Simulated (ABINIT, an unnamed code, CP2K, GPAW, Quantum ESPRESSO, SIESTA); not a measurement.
# Code comparison for AlCr2C (P6_3/mmc, 8 atoms in the cell)

Self-consistent single point.

```
AlCr2C
1.0
    2.78272     0.00000     0.00000
   -1.39136     2.40991     0.00000
    0.00000     0.00000    12.41235
Al Cr C
2 4 2
Cartesian
  1.39136   0.80330   3.10309
  0.00000   1.60661   9.30926
  0.00000   1.60661   5.15038
  1.39136   0.80330   7.26197
  1.39136   0.80330  11.35655
  0.00000   1.60661   1.05579
  0.00000   0.00000   6.20617
  0.00000   0.00000   0.00000
```

All programs got the same cell, k-point mesh and kind of occupations (in the unnamed code's words: kpoints.mp_grid.grid = 9 9 2; scf.occupations.method = fermi_dirac; scf.occupations.width = 0.136 eV); potentials, basis and cutoffs are each program's usual ones.

```json
[
 {"code": "CP2K", "model": "PBE, GPW, DZVP-MOLOPT-SR-GTH basis, GTH-PBE potentials (GTH_POTENTIALS)", "pressure (GPa)": "15.86", "largest force (eV/Å)": "0.604", "k-points": "82", "cutoff": "grid 600 Ry"},
 {"code": "ABINIT", "model": "PBE, norm-conserving pseudopotentials (PseudoDojo nc-sr-05 PBE standard)", "pressure (GPa)": "16.37", "largest force (eV/Å)": "0.584", "k-points": "24", "cutoff": "1279 eV"},
 {"code": "GPAW", "model": "PBE, GPAW PAW datasets PBE (gpaw-data 1.0.1)", "pressure (GPa)": "–", "largest force (eV/Å)": "0.883", "k-points": "24", "cutoff": "950 eV"},
 {"code": "Quantum ESPRESSO", "model": "PBE, SSSP 1.1.2 efficiency (PBE) pseudopotentials", "pressure (GPa)": "16.26", "largest force (eV/Å)": "0.557", "k-points": "24", "cutoff": "50 Ry"},
 {"code": "unnamed code", "model": "PBE, PAW files", "pressure (GPa)": "16.00", "largest force (eV/Å)": "0.552", "k-points": "24", "cutoff": "default"},
 {"code": "SIESTA", "model": "GGA PBE, numerical atomic orbitals DZP, PseudoDojo PBE standard norm-conserving potentials (rewritten from UPF to PSML)", "pressure (GPa)": "15.93", "largest force (eV/Å)": "0.630", "k-points": "86", "cutoff": "grid 400 Ry"}
]
```

A dash marks a value that a program does not give, or that is left out as unsure.

The spread over the programs that give each value: pressure within 0.51 GPa; largest force within 0.331 eV/Å.

The starting cell comes from a database of computed structures (which also holds hypothetical and non-ambient phases and stackings), without a prior relaxation at this level. Its lattice was rescaled by a random factor within 2.5 % of one. On the unnamed code's run: Spin polarisation is off. In the base run, with a pressure of about 16 GPa the cell is away from its equilibrium volume at this level.

Question: Why do the programs differ, and what cannot be compared?

Answer: Differences of this kind can come from the potentials, where these differ, and from what each basis and cutoff leave unconverged. The valence holds different numbers of electrons (CP2K 70, ABINIT 70, GPAW 38, Quantum ESPRESSO 70, the unnamed code 70, SIESTA 70). The zero of total energies and Fermi levels follows the potentials and each program's conventions, so they are not compared here. CP2K and SIESTA use small atom-centred bases, whose incompleteness enters pressures, forces and empty levels differently from a plane-wave cutoff. The unnamed code's pressure is given at a fixed set of plane waves, as the other plane-wave codes print theirs; with its correction for the finite basis it is 16.16 GPa. The pressure of GPAW is left out: its cutoff lies under the one at which its stress was checked. The programs reduce the same mesh by symmetry to different extents, which changes the work and not the result. In the force vectors, GPAW (by 0.312) lies more than 0.08 eV/Å from the median of the plane-wave programs.

Left out of this page: FLEUR (not drawn, or without a comparable value).

Keys are those of the unnamed code.
